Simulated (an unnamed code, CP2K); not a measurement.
An unnamed-code input for a self-consistent single point of ZnCu2SnS4 (I-4, 8 atoms in the cell) (DFT, PBE, plane waves, PAW files):

Unnamed-code input:
```yaml
# ZnCu2SnS4
crystal:
  lattice:
    - [-2.585826, 2.585826, 5.172532]
    - [2.585826, -2.585826, 5.172532]
    - [2.585826, 2.585826, -5.172532]
  atoms:
    - { symbol: Zn, position_ang: [0.000000, 2.585826, 2.586266] }
    - { symbol: Cu, position_ang: [0.000000, 0.000000, 0.000000] }
    - { symbol: Cu, position_ang: [2.585826, 0.000000, 2.586266] }
    - { symbol: Sn, position_ang: [0.000000, 0.000000, 5.172532] }
    - { symbol: S, position_ang: [1.252833, 1.217045, 1.334410] }
    - { symbol: S, position_ang: [1.217045, 3.918819, -1.334410] }
    - { symbol: S, position_ang: [1.332993, 1.368781, 6.506942] }
    - { symbol: S, position_ang: [1.368781, -1.332993, 3.838122] }
kpoints:
  mp_grid: { grid: [5, 5, 5] }
hamiltonian:
  xc: pbe
  pseudopotentials: { paw: { folder: ./paw }, kind: paw }
scf:
  occupations: { method: fermi_dirac, width: 0.05 eV }
output:
  forces: true
  eigenvalues: true
  stress: true
```

Q: Translate this input to CP2K.

A: This is the input that was run; spellings and numerical settings could be chosen otherwise.

```
&GLOBAL
  PROJECT calc
  RUN_TYPE ENERGY_FORCE
  PRINT_LEVEL MEDIUM
&END GLOBAL
&FORCE_EVAL
  METHOD Quickstep
  STRESS_TENSOR ANALYTICAL
  &DFT
    BASIS_SET_FILE_NAME BASIS_MOLOPT
    POTENTIAL_FILE_NAME GTH_POTENTIALS
    &QS
      METHOD GPW
      EPS_DEFAULT 1E-10
    &END QS
    &MGRID
      CUTOFF 600
      REL_CUTOFF 50
      NGRIDS 5
    &END MGRID
    &SCF
      SCF_GUESS ATOMIC
      EPS_SCF 1E-6
      MAX_SCF 100
      ADDED_MOS 11
      &DIAGONALIZATION
        ALGORITHM STANDARD
      &END DIAGONALIZATION
      &MIXING
        METHOD BROYDEN_MIXING
        ALPHA 0.2
        NBUFFER 10
        BETA 1
      &END MIXING
      &SMEAR ON
        METHOD FERMI_DIRAC
        ELECTRONIC_TEMPERATURE [K] 580.23
      &END SMEAR
    &END SCF
    &KPOINTS
      SCHEME MONKHORST-PACK 5 5 5
    &END KPOINTS
    &XC
      &XC_FUNCTIONAL PBE
      &END XC_FUNCTIONAL
    &END XC
    &PRINT
      &MO
        EIGENVALUES T
        OCCUPATION_NUMBERS T
        NDIGITS 8
        FILENAME mo
        &EACH
          QS_SCF 0
        &END EACH
        ADD_LAST NUMERIC
      &END MO
      &MULLIKEN ON
      &END MULLIKEN
    &END PRINT
  &END DFT
  &SUBSYS
    &CELL
      ABC 6.33467300 6.33467293 6.33467255
      ALPHA_BETA_GAMMA 131.81613110 131.81612733 70.51958517
      PERIODIC XYZ
    &END CELL
    &COORD
      SCALED
      Zn       0.75000000     0.25000000     0.50000000
      Cu       0.00000000     0.00000000     0.00000000
      Cu       0.25000000     0.75000000     0.50000000
      Sn       0.50000000     0.50000000     0.00000000
      S        0.36432000     0.37124000     0.47758000
      S        0.62876000     0.10634000     0.99308000
      S        0.89366000     0.88674000     0.52242000
      S        0.11326000     0.63568000     0.00692000
    &END COORD
    &KIND Zn
      BASIS_SET DZVP-MOLOPT-SR-GTH-q12
      POTENTIAL GTH-PBE-q12
    &END KIND
    &KIND Cu
      BASIS_SET DZVP-MOLOPT-SR-GTH-q11
      POTENTIAL GTH-PBE-q11
    &END KIND
    &KIND Sn
      BASIS_SET DZVP-MOLOPT-SR-GTH-q4
      POTENTIAL GTH-PBE-q4
    &END KIND
    &KIND S
      BASIS_SET DZVP-MOLOPT-SR-GTH-q6
      POTENTIAL GTH-PBE-q6
    &END KIND
  &END SUBSYS
  &PRINT
    &FORCES ON
    &END FORCES
    &STRESS_TENSOR ON
    &END STRESS_TENSOR
  &END PRINT
&END FORCE_EVAL
```

Basis, cutoffs, solver keys and any potentials are the target program's own. This input uses DFT PBE, GPW, DZVP-MOLOPT-SR-GTH basis, GTH-PBE potentials (GTH_POTENTIALS).

The starting cell comes from a database of computed structures (which also holds hypothetical and non-ambient phases and stackings), without a prior relaxation at this level. Its lattice was rescaled by a random factor within 2.5 % of one. For this run, on top of that: lattice scaled by 0.98.
